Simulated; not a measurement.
Rutile ZnF2, treated with LDA (plane waves, PAW).

Settings: plane-wave cutoff 520 eV, 8×8×8 k mesh, perturbation theory, force constants from a 4×4×4 q mesh, scalar-relativistic PAW data made under PBE.

### Question
Give the computed zero-point energy.

### Answer

zero-point energy: 0.049 eV/atom
